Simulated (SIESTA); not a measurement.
**A short convergence ladder for Au (Fm-3m, 1 atom in the cell)**

```xyz
1
Lattice="0.0000 2.0339 2.0339 2.0339 0.0000 2.0339 2.0339 2.0339 0.0000" Properties=species:S:1:pos:R:3 pbc="T T T"
Au     0.0000     0.0000     0.0000
```

Base method: GGA PBEsol, numerical atomic orbitals TZP, PseudoDojo PBEsol standard norm-conserving potentials (rewritten from UPF to PSML) in SIESTA.

Base settings: XC.functional = GGA; XC.authors = PBEsol; potentials = PseudoDojo PBEsol standard; PAO.BasisSize = TZP; PAO.EnergyShift = 0.01 Ry; MeshCutoff = 300 Ry; kgrid.MonkhorstPack = 6 6 6; OccupationFunction = FD; ElectronicTemperature = 0.1 eV; MaxSCFIterations = 150.

**The size of a vacancy's supercell**

On Au (Fm-3m, 2 atoms in the cell), and larger cells.

Steps: 2 x 1 x 1 supercell, one Au atom taken out, nothing relaxed; 2 x 2 x 1 supercell, one Au atom taken out, nothing relaxed; and so on, with the mesh thinned in proportion. Periodic images matter here: in the 2-atom cell every other close-packed plane is missing, and in the 4-atom cell whole close-packed rows are, so neither holds an isolated vacancy.

Only quantities that move along the ladder and can be compared are tabulated.

```csv
atoms,unrelaxed vacancy energy (eV)
2,0.973
4,1.047
8,1.170
12,1.192
```

Smallest size that holds the unrelaxed vacancy energy within 0.1 eV of the last step, with all finer ones: 8; the step before is off by 0.14 eV. The last step is only a reference within this ladder, not a converged limit: its vacancies still lie close to their periodic images.

On the base run: the starting cell has typed, rounded lattice constants, without a prior relaxation at this level. Its lattice was rescaled by up to half a per cent. Values carry the incompleteness of an atom-centred basis. Without a gap this mesh is coarse (it stands for a supercell whose shortest vector is 17 Å).
